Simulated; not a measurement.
Starting geometry of a relaxation of a model of amorphous Si₄₀O₂₀, as a machine-learned potential (CHGNet) and a short ab initio anneal left it, thermal displacements included (the thermostat lags, so the frame can be far hotter than the set 300 K). It is a model cell: composition and starting density were chosen by hand, and all elements were melted together. Formal charges leave 120 electrons over.

```
CELL_PARAMETERS angstrom
     10.30533     0.00000     0.00000
      0.00000    10.30533     0.00000
      0.00000     0.00000    10.30533
ATOMIC_POSITIONS crystal
  Si 0.76794 0.38054 0.25692
  Si 0.10943 0.83345 0.78624
  Si 0.17340 0.35316 0.71020
  Si 0.02689 0.79856 0.55562
  Si 0.97330 0.50703 0.95291
  Si 0.24944 0.63724 0.81756
  Si 0.98201 0.76113 0.10581
  Si 0.58214 0.39629 0.65581
  Si 0.73046 0.50372 0.99432
  Si 0.42373 0.91549 0.34246
  Si 0.32887 0.19828 0.65872
  Si 0.98269 0.69718 0.32654
  Si 0.61439 0.82431 0.51444
  Si 0.21180 0.98891 0.16433
  Si 0.50767 0.07812 0.83820
  Si 0.94885 0.45121 0.35649
  Si 0.06568 0.36108 0.13840
  Si 0.69133 0.75541 0.72778
  Si 0.59033 0.21436 0.00118
  Si 0.43821 0.69487 0.93184
  Si 0.91422 0.70181 0.72974
  Si 0.14561 0.44404 0.48493
  Si 0.28175 0.71739 0.25038
  Si 0.24537 0.00215 0.45290
  Si 0.57977 0.87616 0.89025
  Si 0.25538 0.82642 0.60271
  Si 0.59479 0.57360 0.79735
  Si 0.55417 0.45101 0.35082
  Si 0.65157 0.58966 0.18438
  Si 0.83582 0.14351 0.36623
  Si 0.68216 0.15987 0.67200
  Si 0.38336 0.38098 0.15716
  Si 0.70305 0.83293 0.13176
  Si 0.96265 0.12146 0.71778
  Si 0.43514 0.58327 0.11584
  Si 0.84459 0.21249 0.14452
  Si 0.79179 0.88236 0.34017
  Si 0.01263 0.01923 0.44440
  Si 0.19198 0.68038 0.44574
  Si 0.63052 0.04203 0.46233
  O  0.71970 0.12620 0.06641
  O  0.92491 0.53634 0.79204
  O  0.07494 0.90141 0.16135
  O  0.71262 0.31543 0.67073
  O  0.36142 0.09794 0.78643
  O  0.03630 0.98745 0.74089
  O  0.01415 0.19584 0.13962
  O  0.24214 0.46584 0.80010
  O  0.30998 0.12407 0.52412
  O  0.81174 0.10989 0.73590
  O  0.55463 0.47431 0.49764
  O  0.84473 0.82392 0.04674
  O  0.40058 0.37020 0.31582
  O  0.04846 0.65865 0.00657
  O  0.48554 0.26978 0.10384
  O  0.69144 0.34483 0.96639
  O  0.46071 0.29692 0.66611
  O  0.22260 0.33845 0.13446
  O  0.02180 0.27788 0.77105
  O  0.99757 0.11864 0.56359
```

Level of theory: PBE, scalar-relativistic without spin-orbit coupling (plane waves to 420 eV, PAW). Sampling: the zone centre alone; Fermi-Dirac width 0.02 eV; no spin polarisation. The cell is held.

Bonds are counted up to Si-Si 2.60 Å, Si-O 1.92 Å, O-O 1.58 Å. Two cations that share two anions don't count as bonded, nor two that share one unless they lie closer than Si-Si 2.38 Å.

### Question
What does the relaxation do?

### Answer
The energy falls by 236 meV/atom in 52 steps, and the largest force component goes from 5.25 to 0.016 eV/Å. Self-consistency was reached. Stress components of up to 2.3 GPa stay. Mean coordination at one set of cut-offs (metal atoms count anions alone where O, N, F or Cl are present): Si 3.40 to 4.00, O 2.00 to 2.00. A later run seeded with moments lost them.

### Question
Which 6 atoms move most, and how (Å, apart from the cell's own change and a common shift)?

### Answer

| atom | dx | dy | dz |
|---|---|---|---|
| Si10 | -0.20 | -0.95 | 1.19 |
| Si30 | 0.53 | -1.26 | -0.35 |
| Si1 | -0.30 | -0.88 | 0.83 |
| Si22 | -0.98 | 0.36 | 0.47 |
| Si40 | 0.97 | 0.57 | 0.11 |
| O46 | 0.43 | 0.25 | 0.99 |
